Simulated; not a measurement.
## A computed series for CoP: pressure series

The parent structure is CoP (space group Pnma, No. 62; a = 4.9996 Å, b = 3.2350 Å, c = 5.4686 Å; non-magnetic).

Cell and atoms are relaxed at each pressure.

All numbers come from PBEsol (plane waves to 420 eV, PAW, no spin-orbit coupling).

```json
[
 {"P (GPa)": "-1.99", "V (Å³/atom)": "11.159"},
 {"P (GPa)": "-0.99", "V (Å³/atom)": "11.107"},
 {"P (GPa)": "0.30", "V (Å³/atom)": "11.041"},
 {"P (GPa)": "0.70", "V (Å³/atom)": "11.022"},
 {"P (GPa)": "1.50", "V (Å³/atom)": "10.983"},
 {"P (GPa)": "3.00", "V (Å³/atom)": "10.912"},
 {"P (GPa)": "5.00", "V (Å³/atom)": "10.820"},
 {"P (GPa)": "7.50", "V (Å³/atom)": "10.712"},
 {"P (GPa)": "10.00", "V (Å³/atom)": "10.610"}
]
```

### Question
Fit a third-order Birch–Murnaghan equation of state.

### Answer
Least squares on P(V) = (3B₀/2)[(V₀/V)^(7/3) − (V₀/V)^(5/3)]·[1 + (3/4)(B₀′ − 4)((V₀/V)^(2/3) − 1)] gives V₀ = 11.06 Å³/atom, B₀ = 221 GPa and B₀′ = 4.6.

Load acts through the strain it causes; cell and atoms are relaxed under it. No phonon test of stability was made. Competing high-pressure phases were not computed. Starting moments died away, wholly or in part, for the base; another magnetic solution may exist. The final runs are not spin-polarised.

The program is a code for electronic structure.
